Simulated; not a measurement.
Cell and atoms of amorphous Si30N40Ti:

```
TiN40Si30
1.0
    9.28953     0.00000     0.00000
    0.00000     9.28953     0.00000
    0.00000     0.00000     9.28953
Si N Ti
30 40 1
Cartesian
  8.82753   2.03937   0.06684
  3.90307   2.33913   1.18155
  9.26541   0.27247   2.39402
  8.57455   6.82637   8.25634
  7.73339   6.91766   2.13745
  7.18545   8.96793   0.23266
  4.23128   4.59631   8.88205
  4.39085   6.36141   6.28464
  2.49505   7.91859   6.75278
  5.95414   5.00636   3.64641
  0.94700   3.14323   2.29739
  4.36668   9.14842   8.68670
  6.03707   2.24655   8.32628
  1.44454   0.47584   5.05318
  5.26149   2.58834   3.75903
  0.51367   5.36289   3.39101
  4.21235   0.23486   3.44049
  4.99139   7.03143   1.42369
  2.10189   3.43259   5.19551
  2.40947   7.85507   2.77844
  8.45718   3.26653   6.82173
  9.10116   4.97074   0.29140
  6.45523   4.99378   6.85258
  7.48043   6.85742   5.31625
  1.83909   2.48779   7.53204
  5.54822   0.00511   6.05204
  3.23619   4.89444   2.36836
  8.58257   9.20026   6.65908
  1.78008   5.10036   7.41979
  1.95481   0.13966   0.13998
  7.17001   8.50010   5.73245
  2.18453   1.76052   5.95827
  2.08785   6.12022   3.09562
  0.93707   8.55319   6.21866
  5.04863   3.18083   0.14926
  6.75803   3.45872   3.87463
  7.95113   6.25602   0.50504
  2.62874   9.06795   4.03592
  5.27473   0.83885   7.55925
  2.57571   3.35696   1.77763
  6.18224   6.31714   2.51172
  2.82447   8.34133   8.36727
  1.00027   1.37242   8.62366
  5.92052   5.82522   5.26406
  2.79759   3.90632   8.17299
  4.28489   8.05863   6.15731
  0.09685   0.72117   4.02756
  0.69178   3.62068   4.00815
  8.48212   6.45502   3.80599
  0.93749   3.79690   6.62928
  0.78456   5.98161   8.49594
  4.46916   4.24193   3.38528
  7.85654   8.63951   1.84879
  5.20474   1.02170   4.70744
  5.04297   5.53090   7.65226
  8.32251   8.49622   8.24728
  3.95444   5.69012   0.95138
  6.64766   3.36848   7.16282
  9.23658   1.88491   1.73712
  1.33986   8.70701   1.63004
  2.65057   6.20590   6.40865
  7.86457   6.04097   6.83573
  8.45277   1.58046   6.39536
  0.18159   4.61748   1.86972
  8.74148   3.57957   8.68556
  3.42882   0.99027   0.31973
  5.60423   8.17049   0.20490
  7.23703   1.38290   9.25632
  4.66127   1.61693   2.49558
  4.09572   8.04295   2.46425
  8.28853   2.39266   4.52466
```

Methods: PBE, scalar-relativistic without spin-orbit coupling; r2SCAN, scalar-relativistic without spin-orbit coupling; HSE06, scalar-relativistic without spin-orbit coupling. Neutral PBE cell, which sets geometry, pressure and energy: sampling: a 2×2×2 Γ-centred mesh; Fermi-Dirac width 0.02 eV; no spin polarisation. The usual formal charges leave 4 electrons over, so the level spacing at the Fermi energy parts defect or band states and needn't be the band gap. Exact exchange is cut at the faces of this 9 Å cell, which leaves hybrid gaps a finite-size error.

The cell was made by melting and quenching with the CHGNet potential and then relaxed with DFT. N atoms were pushed apart under 1.9 Å during the dynamics, to hinder bonds among them. The hot cell started wider than the set density and was brought back towards it in steps. It is the lowest in DFT energy of 2 quenches. It is a model cell: composition and starting density were chosen by hand, and all elements were melted together. No dispersion term was used. Its density started from a set value of 3.00 and ended at 3.00 g/cm³. The simulated quench (nominally 380 K/ps over its main leg) is rapid and tends to freeze in more defects than a deposited or slowly cooled glass has. A cell of this size samples the disorder only roughly. The volume was held where the preparation left it. Cycles of charging lowered its energy after that relaxation.

**Question.** Give the pressure, the energy against reference phases and the spacing of the highest filled and lowest empty levels.

**Answer.** 
- Pressure on a 2×2×2 Γ-centred mesh = 2.16 GPa
- Largest force and stress component on that mesh (the relaxation ran on the zone centre alone) = 0.11 eV/Å and 3.7 GPa
- Energy relative to beta Si3N4 + rock-salt TiN + TiSi2 (Cmcm) (lowest mix at this level among the phases computed, not always the ambient ones) = 0.329 eV/atom
- Level spacing at the Fermi energy on a 2×2×2 Γ-centred mesh (PBE) = 1.21 eV
- Level spacing at the Fermi energy at the zone centre (PBE) = 1.28 eV
- Level spacing at the Fermi energy at the zone centre (r2SCAN) = 1.62 eV
- Level spacing at the Fermi energy at the zone centre (HSE06) = 2.57 eV
- Distance between the nearest levels spread over more than a fifth of the atoms or a third of the atoms of their main element (six at least) (PBE, zone centre) = 3.31 eV

**Question.** At PBE and the zone centre, how localised are the states just below and above the Fermi level (participation number: the atoms over which a state spreads)?

**Answer.** The highest filled state is spread over 4.5 atoms' worth, largest on Ti71, with weights by element (charge in smoothed Voronoi cells) Ti 0.41, Si 0.30, N 0.29. The lowest empty state is spread over 2.3 atoms' worth, largest on Ti71, with weights by element (charge in smoothed Voronoi cells) Ti 0.65, N 0.21, Si 0.14.

At PBE the levels at both edges of the gap are localised (band-tail or defect states), and the nearest spread-out levels lie 3.3 eV apart at the zone centre.

Cut-offs for bonds: Si-Si 2.60 Å, Si-N 2.08 Å, Si-Ti 2.78 Å, N-N 1.70 Å, N-Ti 2.54 Å, Ti-Ti 3.12 Å. Two cations that share two anions don't count as bonded, nor two that share one unless they lie closer than Si-Si 2.38 Å, Si-Ti 2.71 Å, Ti-Ti 3.04 Å.

Added carriers, by PBE, scalar-relativistic without spin-orbit coupling on the zone centre alone. Charged cells keep the cell fixed and stand in a uniform background, with no image correction, at a width of 0.01 eV; where the count is odd the moment is locked at 1 μB, unless the neutral cell bore moments. Each starts from the undistorted neutral geometry alone. PBE's self-interaction favours spread-out carriers, so it can miss traps that a hybrid finds.

**Question.** What happens at PBE when the cell takes an extra electron and the atoms relax?

**Answer.** Relaxation lowers the charged cell by 0.38 eV. The largest moves are N49 0.25 Å, Si5 0.18 Å, Si16 0.17 Å, N37 0.16 Å. The level that holds the added charge spreads over 7.7 atoms' worth, most on Si5 (weight 0.29): a partly localised carrier. Bonds broken: Si5-N49. Bonds formed: Si5-Si16. Made neutral again at that geometry, the cell lies +1.04 eV from the neutral start (a closed shell was imposed there, with levels 0.14 eV apart, so this is an upper bound).

**Question.** What happens at PBE when the cell takes a hole and the atoms relax?

**Answer.** Relaxation lowers the charged cell by 0.66 eV. The largest moves are Si21 0.24 Å, N50 0.12 Å, Ti71 0.12 Å, N65 0.10 Å. The level that was emptied spreads over 4.1 atoms' worth, most on Ti71 (weight 0.47): a localised (trapped) carrier, which neighbours of that atom can share. No bond crosses its cut-off with a change of over 0.15 Å (metal-metal contacts aside). Made neutral again at that geometry, the cell lies +0.67 eV from the neutral start (a closed shell was imposed there, with levels 0.36 eV apart, so this is an upper bound).

Ahead of the cycles of charging, a PBE run started with 1 μB on atoms that lack a bond or may hold spare charge lost its moments; other starts weren't tried.
